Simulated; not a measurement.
Data:

```yaml
crystal:
  lattice:
    - [4.51583, 0.00000, 0.00000]
    - [0.00000, 4.51583, 0.00000]
    - [0.00000, 0.00000, 8.45259]
  atoms:
    - { symbol: Sb, position: [0.00000, 0.00000, 0.00000] }
    - { symbol: N, position: [0.00000, 0.00000, 0.50000] }
    - { symbol: Cu, position: [0.50000, 0.00000, 0.00000] }
    - { symbol: Cu, position: [0.50000, 0.00000, 0.50000] }
    - { symbol: Cu, position: [0.00000, 0.00000, 0.28932] }
    - { symbol: Cu, position: [0.00000, 0.00000, 0.71068] }
    - { symbol: Cu, position: [0.00000, 0.50000, 0.00000] }
    - { symbol: Cu, position: [0.00000, 0.50000, 0.50000] }
```

No spin polarisation.

A single point on Cu3N with a change (x(Sb) = 0.5, 8 atoms, P4/mmm), its geometry relaxed with PBEsol.

All numbers come from r2SCAN, scalar-relativistic without spin-orbit coupling. k-mesh 10×10×6 (Γ-centred); smearing 0.05 eV (Fermi–Dirac).

### Question
Predict the band gap and pressure.

### Answer
- Band gap: 0.17 eV
- Pressure: 1.1 GPa

Single points use the geometry relaxed with PBEsol. With Sb present, leaving out spin-orbit coupling can change the band edges. Stability against distortions was not tested. All final runs are without spin polarisation. The cell was made from Cu3N by this change: x(Sb) = 0.5, 8 atoms, P4/mmm. The zero or small gap of Cu6SbN can change with the level of theory.
